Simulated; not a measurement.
**A computed series for Al2Au: element substitutions**

The parent structure is Al2Au (space group Fm-3m, No. 225; a = 6.002 Å).

Each row replaces one element on all its sites; cell and atoms are relaxed.

Calculations: PBEsol (plane waves to 420 eV, PAW, no spin-orbit coupling).

```
change   shortest interatomic distance     density
-------  -----------------------------  ----------
base                        4.912 bohr  7.71 g/cm³
Au → Pt                     4.825 bohr  8.07 g/cm³
Au → Tl                     5.386 bohr  6.02 g/cm³
Al → Si                     4.907 bohr  7.80 g/cm³
```

No phonon test of stability was made. As relaxed here, Al2Tl and AuSi2 are hypothetical phases, not in the database extracts checked. All final runs are without spin polarisation. An odd electron count without spin: Al2Au, Al2Tl and AuSi2.

The program is a code for electronic structure.
